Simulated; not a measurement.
## Hypothetical I4_132 Sb under a change: biaxial strain +0.56 %, plane normal [001], relaxed out of plane

Take Sb (space group I4_132, No. 214; a = 7.982 Å; a hypothetical phase, not in the database extracts checked; relaxed with 0.1 eV smearing) as the base. Axes: x, y, z lie along the cube axes.

Perturbation: tensile biaxial strain of 0.56 % in the plane normal to [001], as in epitaxy on a mismatched substrate; the out-of-plane cell vector and the atoms relax.

Level of theory: PBEsol (PAW; 420 eV plane waves; no SOC). Settings: 10×10×10 k-points, 0.1 eV Fermi–Dirac smearing.

| quantity | base | changed | shift |
|---|---|---|---|
| volume per atom | 63.57 Å³ | 63.45 Å³ | -0.129 Å³ |
| shortest interatomic distance | 2.822 Å | 2.818 Å | -0.004 Å |
| energy relative to the base (free energy F) | 0 meV/atom | -0.1 meV/atom | -0.1 meV/atom |
| pressure (mean of the normal stresses, compression positive) | 0.0 GPa | 0.0 GPa | 0.0 GPa |
| band gap | zero | zero | – |
| out-of-plane strain | – | -1.31 % | – |
| mean in-plane stress (compression positive) | – | 0.05 GPa | – |

Final structure (turned so that z lies along the plane normal):

```
Sb
1.0
    8.02694     0.00000     0.00000
    0.00000     8.02694     0.00000
    4.01347    -4.01347     3.93876
Sb
4
Direct
  0.25053   0.49947   0.75000
  0.49947   0.25053   0.75000
  0.24947   0.24947   0.25000
  0.00053   0.00053   0.25000
```

Cost of the whole job for the changed cell (relaxation, final SCF and bands): very roughly 6 core-minutes.

The stretched cell lies slightly below the cubic base in energy and still pushes outwards in the plane. At these settings the cubic base is thus held by its symmetry and is no minimum against this tetragonal strain, so the shifts aren't the elastic response of a stable crystal. No phonon test of stability was made.
